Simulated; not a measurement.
Start of a relaxation of tetragonal BaTiO3 (1 0 1) on cubic KMgF3 (1 1 0) (film strained to the substrate, started from cuts of the bulks and a machine-learned relaxation), prepared with a machine-learned potential:

```
CELL_PARAMETERS angstrom
      5.73301     0.00000     0.11120
      0.00000     4.05385     0.06544
      1.91828     0.08587    27.51499
ATOMIC_POSITIONS crystal
  K  0.65057 0.39893 0.06925
  Mg 0.14943 0.90035 0.07288
  F  0.15438 0.40184 0.06163
  K  0.10136 0.39262 0.18477
  Mg 0.60409 0.89245 0.17657
  F  0.39081 0.89714 0.11653
  F  0.87079 0.89713 0.11655
  F  0.60808 0.39317 0.16868
  K  0.55077 0.38018 0.28858
  Mg 0.05262 0.88054 0.28383
  F  0.83754 0.88762 0.22487
  F  0.32908 0.88754 0.22518
  F  0.05499 0.38100 0.28040
  K  0.99910 0.36554 0.39139
  Mg 0.50021 0.86623 0.38926
  F  0.28232 0.87414 0.33355
  F  0.77697 0.87402 0.33380
  F  0.50155 0.36640 0.38760
  K  0.44610 0.35279 0.49131
  Mg 0.94374 0.84886 0.49568
  F  0.72628 0.85822 0.44051
  F  0.22121 0.85821 0.44063
  F  0.94232 0.34904 0.49381
  Ba 0.88830 0.33597 0.59738
  Ti 0.39403 0.84579 0.59198
  O  0.16098 0.83823 0.55174
  O  0.65587 0.83947 0.55062
  O  0.38205 0.32186 0.60485
  Ba 0.31891 0.31882 0.70241
  Ti 0.81684 0.82047 0.70351
  O  0.59567 0.82051 0.66060
  O  0.07721 0.82180 0.66217
  O  0.80722 0.31111 0.71532
  Ba 0.75118 0.30419 0.81198
  Ti 0.25011 0.80730 0.81319
  O  0.02428 0.80606 0.77174
  O  0.50891 0.80645 0.77129
  O  0.24256 0.29525 0.82560
  Ba 0.19888 0.29015 0.92152
  Ti 0.69756 0.80095 0.92186
  O  0.46872 0.79109 0.88153
  O  0.96127 0.79121 0.88204
  O  0.68908 0.27493 0.93809
```

All values below come from PBE (plane waves to 420 eV, PAW). No spin–orbit coupling; the runs are not spin-polarised. The cell repeats without vacuum and is short of fluorine (K5Mg5F13): one of its two interfaces has no anion plane between the facing KMgF and BaTiO planes, which leaves two excess electrons. Its k-point mesh 4×6×1, Fermi–Dirac width 0.05 eV.

Held fixed: cell quantities a, b, gamma; free forces relaxed under 0.04 eV/Å.

Q: What does it relax into, and how much energy is released?

A: The energy falls by 1.103 eV, and the end has space group P1.

```
CELL_PARAMETERS angstrom
      5.73206    -0.00044     0.15251
      0.00102     4.05433     0.02098
      2.13703    -0.19802    26.44139
ATOMIC_POSITIONS crystal
  K  0.65213 0.34473 0.05670
  Mg 0.15116 0.84346 0.05993
  F  0.15136 0.34348 0.05869
  K  0.09720 0.34626 0.16893
  Mg 0.59800 0.84622 0.16737
  F  0.37979 0.84490 0.11140
  F  0.87129 0.84487 0.11136
  F  0.59839 0.34620 0.16654
  K  0.54345 0.34880 0.27730
  Mg 0.04390 0.84865 0.27640
  F  0.82301 0.84742 0.22073
  F  0.32028 0.84742 0.22078
  F  0.04446 0.34866 0.27531
  K  0.98884 0.35074 0.38656
  Mg 0.48946 0.85113 0.38531
  F  0.26823 0.84995 0.32983
  F  0.76627 0.84994 0.32981
  F  0.49004 0.35108 0.38407
  K  0.43510 0.35688 0.49273
  Mg 0.93400 0.85241 0.49578
  F  0.71442 0.85201 0.43885
  F  0.21104 0.85207 0.43890
  F  0.93478 0.35215 0.49363
  Ba 0.88018 0.35728 0.60206
  Ti 0.38355 0.87016 0.59598
  O  0.15710 0.85074 0.55341
  O  0.65127 0.85118 0.55327
  O  0.37647 0.33787 0.60846
  Ba 0.32375 0.35282 0.71106
  Ti 0.82428 0.86227 0.70968
  O  0.60433 0.84417 0.66520
  O  0.08805 0.84452 0.66537
  O  0.81877 0.33611 0.71962
  Ba 0.76711 0.35134 0.82165
  Ti 0.26710 0.86143 0.82120
  O  0.04443 0.84037 0.77690
  O  0.53339 0.84045 0.77692
  O  0.26213 0.32972 0.83099
  Ba 0.21116 0.34127 0.93362
  Ti 0.71247 0.86722 0.93054
  O  0.48245 0.83448 0.88880
  O  0.98427 0.83422 0.88886
  O  0.70511 0.31854 0.94616
```
